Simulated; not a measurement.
Consider a (001) superlattice of 4 unit cells of PbTiO3 and 4 of SrHfO3 (both in the cubic perovskite type), in-plane lattice that of SrHfO3; the cell holds Pb4O24Ti4Sr4Hf4 (PbTiO3 and SrHfO3 held in this type, which need not be the stable form; untilted, as the cell's symmetry holds it, where a distortion can lie lower; ending in P4mm, so no longer cubic, and polar: in both layers the cations have moved the same way along the normal against the oxygens).

Values marked by level come from PBE (plane waves to 420 eV, PAW); HSE06 (plane waves to 420 eV, PAW). Geometries and values that name no level are of the first. No spin–orbit coupling; the runs are not spin-polarised; with elements this heavy it can move edges by tenths of an eV. Its k-point mesh 6×6×1, Fermi–Dirac width 0.01 eV. HSE06 ran on meshes of its own (4×4×1); its edges and gaps are taken over the mesh and over extra points off it, mostly where PBE has its edges.

Problem. Predict its period and gap.

Solution. The period is 32.29 Å and the in-plane lattice vector comes out as 4.150 Å. The strain of bulk PbTiO3 held on this lattice, in plane and along the normal is +4.64 %, then -3.21 % and the PBE gap of the superlattice over the mesh and listed points off it is 1.49 eV. The band offsets comes out as not given, since the middle of a layer isn't like its bulk (the averaged potential bends, or planes rumple or pair) and the HSE06 gap of the superlattice over the mesh and listed points off it comes out as 2.78 eV.
